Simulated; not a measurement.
A periodic model of liquid or glassy (it is in mid-quench) Si22O22C11N11H8: The frame is taken from the quench, at a set temperature of 2247 K (mean kinetic temperature of the ramp that ends there 2497 K), run with the CHGNet potential and a short-range wall. O and N atoms were pushed apart under 1.9 Å during the dynamics, to hinder bonds among them. The volume is set by the preparation, not predicted. It is a model cell: composition and starting density were chosen by hand, and all elements were melted together. Levels lie close to the Fermi energy in this frame, and no moments were tried. The stretch lasted under a few ps.

```xyz
74
Lattice="9.8447 0.0000 0.0000 0.0000 9.8447 0.0000 0.0000 0.0000 9.8447" Properties=species:S:1:pos:R:3 pbc="T T T"
Si     1.3033     2.9632     4.2714
Si     4.5290     4.0232     6.8672
Si     4.8303     9.1253     7.1228
Si     8.1045     3.2428     6.2579
Si     5.2322     8.1867     0.2337
Si     6.8636     3.4201     8.8643
Si     1.0797     2.4881     8.2185
Si     3.1767     0.8905     5.2892
Si     8.6614     4.4466     0.1587
Si     2.5943     3.9360     0.2298
Si     0.0684     9.2592     6.2303
Si     4.5640     9.6299     2.2878
Si     1.7814     9.1599     3.8784
Si     8.8142     7.1105     7.4348
Si     7.3595     5.9620     5.9426
Si     2.7691     7.3033     9.7571
Si     8.2775     6.8442     0.2016
Si     5.0754     2.5382     1.2871
Si     2.1227     5.9640     4.3318
Si     4.2209     6.2741     2.4623
Si     6.5769     1.2751     6.3541
Si     4.6516     2.1496     3.7826
O      3.9866     3.7183     0.8732
O      6.0873     2.9185     0.1779
O      1.2301     0.8783     2.9460
O      5.2185     8.9741     8.7021
O      2.7352     5.7372     2.6458
O      4.0959     1.1031     1.1548
O      3.8519     0.3965     6.9412
O      7.0873     0.2904     3.7963
O      1.4313     7.4182     4.2919
O      8.7600     5.4356     1.6201
O      1.3643     4.5723     4.6445
O      9.1910     6.1013     8.7503
O      6.7636     7.0180     0.0487
O      2.7442     2.6794     8.7524
O      5.8763     9.0979     1.5991
O      2.5074     5.4165     9.7080
O      7.5764     7.1629     3.3202
O      0.9146     9.3911     8.8732
O      6.1764     9.6634     6.2149
O      5.9713     2.7124     2.7057
O      0.3220     9.3700     4.6530
O      5.9622     4.2398     7.7587
C      4.2410     5.6033     6.3581
C      8.4625     9.2118     1.7628
C      9.3081     4.4172     6.7378
C      0.7529     0.6087     8.3514
C      8.6925     1.8874     4.3038
C      2.0750     8.2639     1.3279
C      0.4394     4.0078     7.5848
C      6.9442     6.5801     4.0183
C      1.8183     2.2853     2.4982
C      7.5925     0.9906     4.6069
C      6.5454     3.6299     5.1859
N      2.8278     8.9849     2.2150
N      4.2246     6.9445     0.7299
N      8.6944     8.3316     0.9051
N      3.4399     5.7747     5.5518
N      2.9994     2.6275     4.9977
N      4.1168     0.1812     3.7496
N      8.9872     5.8803     6.2750
N      9.6868     2.3246     5.0654
N      7.8540     2.3035     7.7115
N      5.5117     2.8902     5.4134
N      1.5062     3.0591     1.5413
H      4.5599     7.3180     3.3987
H      3.1875     7.8448     8.3855
H      9.0851     1.0497     6.9180
H      1.1268     7.7242     1.6115
H      9.3875     1.2747     3.4003
H      0.1750     4.0163     9.5936
H      6.9123     4.2335     4.4243
H      1.4364     4.5514     7.4161
```

Level of theory: PBE, scalar-relativistic without spin-orbit coupling (plane waves to 420 eV, PAW). Sampling: the zone centre alone; Fermi-Dirac width 0.1 eV; no spin polarisation, though the count of electrons is odd. One k-point is coarse where levels lie close to the Fermi energy, as here: forces can move by some tenths of an eV/Å on a denser mesh.

Task: What static pressure (without the ions' kinetic part) does the frame have on this sampling and cutoff?

Result: 4.05 GPa

Task: Which atoms bear the largest forces, and how large is the r.m.s. force component?

Result: N61 (9.24 eV/Å along [0.20, 0.64, 0.74]), N59 (8.48 eV/Å along [-0.64, 0.33, -0.69]), O29 (8.08 eV/Å along [-0.59, 0.73, -0.35]), C49 (7.40 eV/Å along [0.52, -0.59, -0.62]), Si6 (7.38 eV/Å along [0.53, 0.21, -0.82]), Si3 (7.35 eV/Å along [0.44, -0.89, -0.12]), C55 (7.23 eV/Å along [0.94, 0.23, 0.25]), Si2 (6.51 eV/Å along [0.21, -0.89, 0.41]). The r.m.s. component is 2.41 eV/Å.
